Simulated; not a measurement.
Cost and result by functional for the adsorption energy of NH2 on the 1x1 (100) surface of rock-salt TiC (cut with top plane C + Ti), one in a 2x2 cell, started at the site 'bridge C-Ti (span 2.2 Å)', in the program (plane waves, PAW). Single points on the PBE structure, on one kind of machine; costs are rough ratios of the slab run's core time (references not counted) to the cheapest single point. r2SCAN's cost holds its higher cutoff (500 against 420 eV). Differences are taken against r2SCAN for comparison alone: no measured value is at hand, so the table doesn't rank accuracy.

Host crystal: rock-salt TiC, a metal or without a clear band gap (PBE).

Set-up: 35 atoms, 6.6 Å thick at the start under the adsorbate (thin: gaps and levels are the slab's own); mesh 5x5x1; 0.1 eV smearing; dipole correction on; 16 atoms held, the rest relaxed; no symmetry held; no spin, no spin-orbit, no U, no dispersion correction. At the end it is bonded to 2 Ti. In PBE it is, or lies within 0.03 eV of, the lowest of the starts that converged. These notes are the PBE run's. Adsorption energies are against NH3(g) − ½ H2(g). A negative adsorption energy means that the adsorbate is more stable on the surface than in its reference.

| functional | relative cost | adsorption energy (eV) | less r2SCAN (eV) |
|---|---|---|---|
| RPBE | 1 | 1.20 | 0.35 |
| r2SCAN | 2 | 0.85 | 0.00 |
| PBE (the relaxed run's value) | – | 0.97 | 0.13 |

The values span 0.35 eV, while the single points' costs differ by a factor of roughly 2. Differences are of unrounded values.

The program is a first-principles code.
